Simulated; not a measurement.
The starting structures come from a database of crystals and need not be the phases stable at ambient conditions.

 Where the default PAW files enter, the runs use the earlier of the program's two default sets.

By LDA and PBEsol, the system below comes out a metal.

Here is the system:

```
Cu
1.0
    2.53076     0.00000     0.00000
   -1.26538     2.19170     0.00000
    0.00000     0.00000     8.26182
Cu
4
Direct
  0.00000   0.00000   0.00000
  0.00000   0.00000   0.50000
  0.33333   0.66667   0.25000
  0.66667   0.33333   0.75000
```

Space group of this cell: P6_3/mmc. The cell is taken as given; by PBEsol its mean pressure is -2.0 GPa.

The current runs along the normal of the first two printed vectors, the (001) plane. All runs by the program, plane waves and PAW, without spin-orbit coupling; the base is PBEsol.

```
run                                                      mean pressure (GPa)  G/A, both spins (10¹⁵ S/m²)
-------------------------------------------------------  -------------------  ---------------------------
base                                                                    -2.0                         1.05
all lengths scaled by 0.98                                               9.1                          [?]
all lengths scaled by 1.02                                             -10.1                         1.02
lda in place of pbesol                                                  -8.4                         1.06
lengths across the current scaled by 0.98, ions clamped                  5.1                          [?]
lengths across the current scaled by 1.02, ions clamped                 -7.6                         1.06
lengths along the current scaled by 0.97, ions clamped                   3.3                          [?]
lengths along the current scaled by 1.03, ions clamped                  -6.2                         1.03
```

Q: Some entries are withheld; supply them.

A: 
- all lengths scaled by 0.98, G/A, both spins (10¹⁵ S/m²): 1.10
- lengths across the current scaled by 0.98, ions clamped, G/A, both spins (10¹⁵ S/m²): 1.07
- lengths along the current scaled by 0.97, ions clamped, G/A, both spins (10¹⁵ S/m²): 1.10
